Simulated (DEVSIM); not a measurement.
System: Cr/Ta2O5/n-GaAs capacitor, at 300 K.

```tsv
layer (left to right)	material	thickness (nm)	Nd (cm⁻³)
1	Ta2O5	3.90	-
2	GaAs	16000	1.6e15
```

Metal gate on the left, work function 4.5 eV. Fixed charge at the semiconductor interface -1.9e11 cm⁻² (in units of +e); no interface traps.

This is a model device: material constants are rounded textbook-type values typed into the input, and sizes, dopings and lifetimes were drawn at random. Values at 300 K.

```tsv
parameter	Ta2O5	GaAs
gap (eV)	4.4	1.424
affinity (eV)	3.3	4.07
permittivity	24	12.9
Nc (cm⁻³)	-	4.7e17
Nv (cm⁻³)	-	9e18
```

Simulated with DEVSIM: 1D Poisson equation in equilibrium, Boltzmann statistics, complete ionisation; no quantum confinement or tunnelling. Metal contacts follow the ideal Schottky-Mott rule: no Fermi-level pinning, no interface dipoles.

The gate work function was swept, all else fixed.

| gate work function (eV) | flat-band voltage (V) | threshold voltage (band bending 2φF) (V) | minimum of the low-frequency capacitance (μF/cm²) |
|---|---|---|---|
| 4.2 | -0.01 | -1.07 | 0.0131 |
| 4.35 | 0.14 | -0.92 | 0.0128 |
| 4.5 | 0.29 | -0.77 | 0.0131 |
| 4.65 | 0.44 | -0.62 | 0.0128 |
| 4.8 | 0.59 | -0.47 | 0.0131 |

From the first row to the last the flat-band voltage goes from -0.01 to 0.59. From the first row to the last the threshold voltage (band bending 2φF) goes from -1.07 to -0.47.
